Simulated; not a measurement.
A self-consistent single point of HfCo (Pm-3m, 2 atoms in the cell) with the unnamed code.

Method of the run: PBEsol, default PAW files made with PBE (plane waves; the unnamed code).

```
CELL_PARAMETERS angstrom
      3.16400     0.00000     0.00000
      0.00000     3.16400     0.00000
      0.00000     0.00000     3.16400
ATOMIC_POSITIONS crystal
  Hf 0.50000 0.50000 0.50000
  Co 0.00000 0.00000 0.00000
```
Moments meant for the start (each program seeds them in its own way; μB, in the order of the atoms Hf Co): 0.0 3.0.

Reference input (self-consistent single point, DFT, PBEsol, plane waves, default PAW files made with PBE): kpoints.mp_grid.grid = 7 7 7; hamiltonian.xc = pbesol; hamiltonian.pseudopotentials = {kind: paw} (the program's default PAW files); magnetization.spin_polarized = true; scf.occupations.method = fermi_dirac; scf.occupations.width = 0.1 eV. This run's input differs from it in these lines:

```diff
@@ -20,3 +20,3 @@
     method: fermi_dirac
-    width: 0.1 eV
+    width: 0.8 eV
 output:
```

Output (repeated stretches shortened):

```
SCF iter   1: F=—  HF=-20694.475154 eV  |F-HF|=—  |Δ(HF+E_count)|=         —  Δρ=2.08e-1 (↑2.08e-1 ↓1.46e-1)  dr2=1.08e0  dr2_m=9.01e0  M=0.745 μB ∫|m|=0.833 μB  β_m=0.30  ethr=2.51e-3  ⟨swp⟩=1.0  Hψ=6208  notcnv=0
Mixer restart at iter 1: flushing history
all-band conjugate gradients solve this SCF's bands
preconditioner: auto → Kerker (q_TF=auto, 2.871 Å⁻¹)
spin=Collinear: Kerker preconditioning applied to the charge; magnetization (m = ρ↑ − ρ↓) channel mixes plain (no charge-response kernel on spin).
   [... lines left out ...]
SCF iter  12: F=—  HF=-20694.029479 eV  |F-HF|=—  |Δ(HF+E_count)|=   9.32e-9  Δρ=3.53e-6 (↑3.53e-6 ↓2.68e-6)  dr2=8.72e-9  dr2_m=1.04e-10  M=-0.000 μB ∫|m|=0.000 μB  β_m=0.95  ethr=1.60e-10  ⟨swp⟩=2.4  Hψ=1835  notcnv=0
SCF iter  13: F=-20694.029479 eV  HF=-20694.029479 eV  |F-HF|=2.44e-9  |Δ(HF+E_count)|=  4.58e-10  Δρ=1.64e-6 (↑1.51e-6 ↓1.64e-6)  dr2=2.96e-9  dr2_m=4.19e-12  M=-0.000 μB ∫|m|=0.000 μB  ethr=2.03e-11  ⟨swp⟩=2.6  Hψ=4023  notcnv=0
SCF 1 converged in 13 iterations: F = -20694.029479 eV  dr2 = 2.96e-9
WARN: the starting moments were not kept: the SCF closed with an absolute magnetisation of 5.4e-6 μB, where they sum to 3 μB in size (1 site) …
Magnetization: -0.0000 μB (21.5000 up, 21.5000 down)
   [... lines left out ...]
Absolute magnetization: 0.0000 μB (∫|ρ↑−ρ↓|, with the PAW one-centre terms)
Free energy (F): -20694.029479 eV
Fermi energy:    20.352463 eV
   [... lines left out ...]
  atom   2  Co    -0.00000000     0.00000000     0.00000000
--- Stress (GPa, compression-positive) ---
        4.113063       0.000000       0.000000
        0.000000       4.113063       0.000000
        0.000000       0.000000       4.113063
  P = ⅓ Tr σ = 4.1131 GPa (41.131 kbar)
  The stress holds the Pulay correction. Without it, at fixed plane waves, as pw.x and ABINIT print it: P = 4.0184 GPa
```

The run converged in 13 iterations. Against the reference run the free energy goes down by 1.12 eV/atom, the pressure goes from -7.17 to 4.11 GPa and the size of the net moment goes from 0.31 to 0.00 μB/atom. The drop in free energy comes from the smearing's entropy term (-TS), which goes from -0.06 to -4.64 eV per cell; it doesn't mean a more stable state.

The starting cell comes from a database of published, mostly measured structures (it also holds non-ambient and calculated ones), without a prior relaxation at this level. The starting moments vanished: the run ended non-magnetic, while the run at 0.1 eV keeps a moment. A smearing as wide as 0.8 eV can quench weak magnetism, so this says nothing about the ground state. The program warned that a starting moment was not kept. The pressure of about 4 GPa is an effect of the wide smearing: at 0.1 eV the same cell has a negative pressure, so the value here is no guide to the equilibrium volume. The unnamed code's pressure includes its estimate of the finite-basis (Pulay) stress.

Keys are those of the unnamed code.
